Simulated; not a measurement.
Start from Rh in the diamond structure (space group Fd-3m, No. 227; a = 5.517 Å; a hypothetical phase, not in the database extracts checked; relaxed with 0.1 eV smearing). Axes: x, y, z lie along the cube axes.

Computed with PBE, PAW, 420 eV (no spin-orbit coupling).

A first run, uniaxial strain ε_yy = −1.48 %, gives secant values C11 ≈ 120 GPa and C12 ≈ 140 GPa from its stress. A second run applies isotropic strain −1.71 %.

**Question.** What does linear elasticity predict for the bulk modulus −ΔP/(ΔV/V₀) in the second run, and what does the run give?

**Answer.** Linear elasticity: (C11 + 2 C12)/3 = 130 GPa. The run gives 150 GPa; any difference comes from nonlinear terms at these strains and numerical noise.

C11 below C12 breaks the Born stability criterion, which points to an instability of this cubic phase against tetragonal shear; the symmetry of the cell holds it in place here. Other distortions were not tested. All final runs are without spin polarisation. Rh has a high density of states at the Fermi level and may be magnetic at this level.
